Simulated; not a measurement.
Input and output of a self-consistent single point for Rb2NiF4 (I4mm, 7 atoms in the cell) (unnamed code).

Method of the run: PBEsol, default PAW files made with PBE (plane waves; the unnamed code).

```yaml
crystal:
  lattice:
    - [-2.04798, 2.04798, 6.84926]
    - [2.04798, -2.04798, 6.84926]
    - [2.04798, 2.04798, -6.84926]
  atoms:
    - { symbol: Rb, position: [0.65013, 0.65013, 0.00000] }
    - { symbol: Rb, position: [0.35352, 0.35352, 0.00000] }
    - { symbol: Ni, position: [0.00000, 0.00000, 0.00000], spin: 2.0 }
    - { symbol: F, position: [0.00000, 0.50000, 0.50000] }
    - { symbol: F, position: [0.50000, 0.00000, 0.50000] }
    - { symbol: F, position: [0.85383, 0.85383, 0.00000] }
    - { symbol: F, position: [0.14617, 0.14617, 0.00000] }
```
(The spins are starting values, not results.)

Reference input (self-consistent single point, DFT, PBEsol, plane waves, default PAW files made with PBE): basis.ecutwfc = 420 eV; kpoints.mp_grid.grid = 5 5 5; hamiltonian.xc = pbesol; hamiltonian.pseudopotentials = {kind: paw} (the program's default PAW files); magnetization.spin_polarized = true; scf.occupations.method = fermi_dirac; scf.occupations.width = 0.01 eV. This run's input differs from it in these lines:

Unnamed-code input:
```diff
@@ -23,3 +23,3 @@
 scf:
-  occupations: { method: fermi_dirac, width: 0.01 }
+  occupations: { method: fermi_dirac, width: 0.2 }
 output:
```

Log, with long lists cut:

```
SCF iter   1: F=—  HF=-15457.529722 eV  |F-HF|=—  |Δ(HF+E_count)|=         —  Δρ=2.25e-1 (↑1.15e-1 ↓2.25e-1)  dr2=9.04e1  dr2_m=7.16e0  M=0.126 μB ∫|m|=0.141 μB  β_m=0.30  ethr=3.10e-3  ⟨swp⟩=7.7  Hψ=6937  notcnv=0
Mixer restart at iter 1: flushing history
all-band conjugate gradients solve this SCF's bands
preconditioner: auto → Kerker (q_TF=auto, 2.475 Å⁻¹)
spin=Collinear: Kerker preconditioning applied to the charge; magnetization (m = ρ↑ − ρ↓) channel mixes plain (no charge-response kernel on spin).
   [... lines left out ...]
SCF iter  15: F=—  HF=-15445.674660 eV  |F-HF|=—  |Δ(HF+E_count)|=   7.03e-7  Δρ=5.38e-6 (↑4.10e-6 ↓5.38e-6)  dr2=6.55e-8  dr2_m=2.03e-9  M=1.973 μB ∫|m|=2.015 μB  β_m=0.90  ethr=6.18e-10  ⟨swp⟩=2.0  Hψ=2417  notcnv=0  defer=52
SCF iter  16: F=-15445.674660 eV  HF=-15445.674660 eV  |F-HF|=5.64e-10  |Δ(HF+E_count)|=   2.22e-8  Δρ=2.32e-6 (↑2.11e-6 ↓2.32e-6)  dr2=1.56e-8  dr2_m=1.11e-10  M=1.973 μB ∫|m|=2.015 μB  ethr=1.02e-10  ⟨swp⟩=10.9  Hψ=7679  notcnv=0
SCF 1 converged in 16 iterations: F = -15445.674660 eV  dr2 = 1.56e-8
Magnetization: 1.9734 μB (32.9867 up, 31.0133 down)
Absolute magnetization: 2.0151 μB (∫|ρ↑−ρ↓|, with the PAW one-centre terms)
Spin contamination: 0.0027 ħ² per cell (⟨S²⟩ above its minimum at these occupations)
Per-site moments (μB) at R_I (Å): [(0.0006412873721960869, 1.1510345939399997), (0.0004958352944275571, 1.17165941607), (1.6277372661364164, 0.8259534933539999), (0.08264563188781907, 0.8447921625000001), (0.08264563188781959, 0.8447921625000001), [...]
Free energy (F): -15445.674660 eV
Internal energy: -15445.516138 eV  (E = F + TS)
E sigma→0 (E₀):  -15445.595399 eV
Entropy (-TS):   -0.158522 eV (-22.646 meV/atom)
Fermi energy:    6.185887 eV
--- Forces (eV/Å), atoms counted from 1 ---
  atom   1  Rb     0.00000000     0.00000000    -0.26341597
   [... lines left out ...]
  atom   7  F      0.00000000     0.00000000    -0.05209203
--- Stress (GPa, compression-positive) ---
       -0.886513       0.000000      -0.000000
        0.000000      -0.886513      -0.000000
       -0.000000      -0.000000      -1.357202
  P = ⅓ Tr σ = -1.0434 GPa (-10.434 kbar)
  The stress holds the Pulay correction. Without it, at fixed plane waves, as pw.x and ABINIT print it: P = -1.5032 GPa
```

The run converged in 16 iterations. Against the reference run the free energy goes down by 6.5 meV/atom, the pressure hardly changes (-1.12 to -1.04 GPa), the largest force goes from 0.256 to 0.263 eV/Å and the size of the net moment hardly changes (0.29 to 0.28 μB/atom).

The starting cell comes from a database of computed structures (which also holds hypothetical and non-ambient phases and stackings), without a prior relaxation at this level. Its lattice was rescaled by up to half a per cent. One atom was moved a little off its site on purpose. With one magnetic atom in the cell only a parallel order is possible. The unnamed code's pressure includes its estimate of the finite-basis (Pulay) stress.

Cost on one core of a shared machine: roughly 40 s.
